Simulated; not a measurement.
# MnNi3: magnetic orders

The parent structure is MnNi3 in the Cu3Au type structure (space group Pm-3m, No. 221; ferromagnetic).

Space group Pm-3m (No. 221); a = b = c = 3.505 Å, α = β = γ = 90.00°

| atom | site | symmetry | x | y | z |
|---|---|---|---|---|---|
| Mn | 1a | m-3m | 0.0000 | 0.0000 | 0.0000 |
| Ni | 3c | 4/mm.m | 0.0000 | 0.5000 | 0.5000 |

Each order is relaxed in cell and atoms; arrows give the starting signs on the magnetic atoms.

The values are results of PBEsol, PAW, 420 eV (no spin-orbit coupling), not measurements.

Notes on the quantities. energy relative to the base: σ→0; given to 0.01 eV.

```csv
case,energy relative to the base,shortest interatomic distance
base,0.00 eV/atom,2.478 Å
"↑↑↑↓↑↓↓↓ start, q = (0, 1/2, 1/2), 8 atoms",0.00 eV/atom,2.478 Å
"↑↑↑↓↓↑↑↑ start, q = (0, 0, 1/2), 8 atoms",0.00 eV/atom,2.478 Å
non-magnetic,+0.21 eV/atom,2.445 Å
"↑↑↑↓↑↑↑↑ start, q = (0, 1/2, 1/2), 8 atoms",0.00 eV/atom,2.478 Å
```

The magnetic state is the one reached from the starting moments; the real material's order can differ, and small cells can't hold many antiferromagnetic ones. Whether these cells are dynamically stable was not tested. All three starts with flipped moments ended in the base's ferromagnetic state, so their 0.00 eV/atom is not the energy of another magnetic order. Only Ni moments were flipped in them; antiparallel Mn moments were not tried. Seeded moments were not kept for ↑↑↑↓↑↓↓↓ start, q = (0, 1/2, 1/2), 8 atoms, ↑↑↑↓↓↑↑↑ start, q = (0, 0, 1/2), 8 atoms and ↑↑↑↓↑↑↑↑ start, q = (0, 1/2, 1/2), 8 atoms. Spin-polarised in the final run: ↑↑↑↓↑↓↓↓ start, q = (0, 1/2, 1/2), 8 atoms, base, ↑↑↑↓↓↑↑↑ start, q = (0, 0, 1/2), 8 atoms and ↑↑↑↓↑↑↑↑ start, q = (0, 1/2, 1/2), 8 atoms; the other runs are not.
